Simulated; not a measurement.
A calculation on quartz-high SiO2 (high-temperature phase) returned lattice constant a 5.092 Å, lattice parameter c 5.584 Å.

**Question.** Which level of theory produced these numbers?
(A) PBE0
(B) r²SCAN
(C) HSE06
(D) rVV10

**Answer.** D, rVV10

The others give: HSE06 5.064 Å, 5.542 Å; PBE0 5.063 Å, 5.541 Å; r²SCAN 5.060 Å, 5.540 Å.

Unless a cell is named, each level is at its own relaxed cell (HSE06 13.67, PBE0 13.67, r²SCAN 13.65, rVV10 13.93 Å³/atom).

Caveats: symmetry holds this phase in the static calculation, where it need not be a minimum (HSE06, PBE0, r²SCAN, rVV10). The program's density-functional and Hartree–Fock values are scalar-relativistic unless marked +SOC, with PAW data made under PBE.
